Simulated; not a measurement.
The reference is PtS2 in the CdI2 type structure (space group P-3m1, No. 164; a = 3.5836 Å, c = 4.6568 Å; layered, stacked along the Cartesian z axis). Axes: x lies along a and z along c of the hexagonal cell.

The values are results of PBE-D3(BJ), no spin-orbit coupling, not measurements.

Strains are applied to the cell and any free atomic positions relax; under biaxial strain the out-of-plane vector relaxes too.

One change was made to it. Results:

```json
[
 {"quantity": "volume per atom", "base": "17.26 Å³", "after": "17.21 Å³"},
 {"quantity": "pressure (mean of the normal stresses, compression positive)", "base": "0.0 GPa", "after": "1.6 GPa"}
]
```

### Question
Which change produced these results?
A) biaxial strain −1.00 %, plane normal [001], relaxed out of plane
B) biaxial strain −2.00 %, plane normal [001], relaxed out of plane
C) biaxial strain −3.00 %, plane normal [001], relaxed out of plane

### Answer
A, biaxial strain −1.00 %, plane normal [001], relaxed out of plane. For comparison, the pressure in the other runs: biaxial strain −3.00 %, plane normal [001], relaxed out of plane gives 4.7 GPa; biaxial strain −2.00 %, plane normal [001], relaxed out of plane gives 3.2 GPa.

Whether these cells are dynamically stable was not tested. The final runs are not spin-polarised.
